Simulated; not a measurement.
Data:

End structure of the (111)B surface of zinc-blende InP, P-terminated, 2x2 with 3 OH on 4 top atoms (bottom of the slab: 3 H on 4 bottom sites):

```xyz
41
Lattice="8.4287 0.0000 0.0000 -4.2144 7.2995 0.0000 0.0000 0.0000 31.5000" Properties=species:S:1:pos:R:3 pbc="T T T"
In     2.0515     1.2484     9.7834
In     6.3779     1.2490     9.7830
In    -0.0004     4.8004     9.7839
In     4.2122     4.8663    10.4302
P      0.0006     2.4321    10.7831
P      4.2143     2.3611    10.7467
P     -2.0458     6.1182    10.7481
P      2.0434     6.1191    10.7459
In     0.0000     2.4332    13.3394
In     4.2144     2.4332    13.3394
In    -2.1072     6.0829    13.3394
In     2.1072     6.0829    13.3394
P      0.0000     0.0000    14.1996
P      4.2144     0.0000    14.1996
P     -2.1072     3.6497    14.1996
P      2.1072     3.6497    14.1996
In    -0.0217    -0.0183    16.7754
In     4.2389    -0.0040    16.7748
In    -2.1142     3.6473    16.7951
In     2.1217     3.6727    16.7714
P      2.1058     1.2150    17.5728
P      6.3245     1.2152    17.6834
P      0.0048     4.8658    17.6315
P      4.2166     4.8662    17.6921
In     2.0703     1.1865    20.1255
In     6.3019     1.0176    20.2833
In     0.1394     4.9393    20.2095
In     4.0353     4.9425    20.2909
P     -0.0281     2.4394    20.9645
P      4.1859     2.4117    20.9819
P     -2.1089     6.0433    20.9679
P      2.0654     6.0574    21.4642
H      2.0982     1.2185     8.0457
H      6.3316     1.2234     8.0452
H     -0.0043     4.8542     8.0462
O     -0.0476     2.3986    22.6484
H      0.7740     2.7714    23.0134
O      3.9422     2.2657    22.6536
H      4.6709     2.6853    23.1435
O     -2.1487     6.0493    22.6519
H     -1.3895     6.5410    23.0135
```

Set-up: 41 atoms, 15.3 Å thick at the start with caps and adatoms; mesh 3x3x1; 0.025 eV smearing; dipole correction on; 8 atoms held, the rest relaxed; no symmetry held; no spin, no spin-orbit, no U. It is one candidate, not shown to be the stable structure of the face.

Task: Give the highest filled level below the top vacuum level at the level PBE run with an electronic-structure code.

Result: 4.53 eV

Task: What is the computed gap of the slab on its k-mesh (PBE)?

Result: 0.69 eV
